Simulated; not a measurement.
# Computed paths: S vacancy in CaS (Fm-3m), charge state +2

Consider S vacancy in CaS (Fm-3m), charge state +2. The numbers are results of PBE, PAW (plane waves to 420 eV), not measurements.

Settings: 64 host sites, the relaxed PBE lattice, the Γ point alone, smearing 0.01 eV, spin-restricted, no image-charge correction. Energies are static. The charge state is imposed; whether it is stable for some Fermi level was not computed. Forms of the defect that were not tried may lie lower.

Barriers: single points on a 2×2×2 k-point mesh shifted by half a step at the bands' geometries (they differ from the bands' own by up to 0.16 eV, and are uncertain by about as much).

```
Route                                      Start site over the lowest site run (eV)  Hop (Å)  Forward barrier (eV)  Backward barrier (eV)                     Neighbours at the start  Neighbours at the saddle                        Saddle order  Forward, on the band's own sampling (eV)
-----------------------------------------  ----------------------------------------  -------  --------------------  ---------------------  ------------------------------------------  ------------------------  ----------------------------------  ----------------------------------------
a nearby S atom hops onto the vacant site                                      0.00     3.87                  1.86                   1.86  2 Ca at 2.81, 2 Ca at 2.86, 2 Ca at 2.91 Å            2 Ca at 2.51 Å  not checked, on a symmetry element                                      1.71
```

Paths come from climbing-image nudged elastic band runs.  A band can be held on a symmetry element, so unchecked saddle points there may be too high.
